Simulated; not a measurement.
System: MgB₄ (Pnma, No. 62). Method: PBEsol (plane waves, PAW).

Run with plane-wave cutoff 500 eV, 10×8×6 k mesh (along the axes of the cell as run), Fermi–Dirac smearing 0.05 eV, scalar-relativistic PAW data made under PBE.

Cell (relaxed at this level):

MgB4 is modelled in the orthorhombic space group Pnma (No. 62), Pearson symbol oP20. Lattice parameters: a = 5.4423 Å, b = 4.3798 Å, c = 7.4106 Å, α = β = γ = 90.00°. Mg on 4c is coordinated by 5 B at 2.363–2.474 Å and 6 B at 2.638–2.764 Å and 2 B at 2.956 Å (no clear gap to further neighbours). B1 on 4c has 4 B at 1.702–1.806 Å and 1 Mg at 2.363 Å and 2 Mg at 2.638 Å and 2 Mg at 2.956 Å. B2 on 4c sees 6 B at 1.739–1.818 Å and 2 Mg at 2.764 Å. B3 on 8d is surrounded by 2 B at 1.683–1.702 Å and 3 B at 1.794–1.818 Å and 2 Mg at 2.414–2.474 Å and 1 Mg at 2.657 Å. (Neighbours: up to the widest gap in distance over summed covalent radii, below 1.35, at either atom; cation-cation and far metal-metal contacts left out.)

Question: Give the computed band gap.

Answer: 
* **band gap**: 0.36 eV (on the SCF k mesh)

The computed numbers hold no vibrational or temperature effects.

Computing time: very roughly 7 core-minutes.

The program is an electronic-structure code.
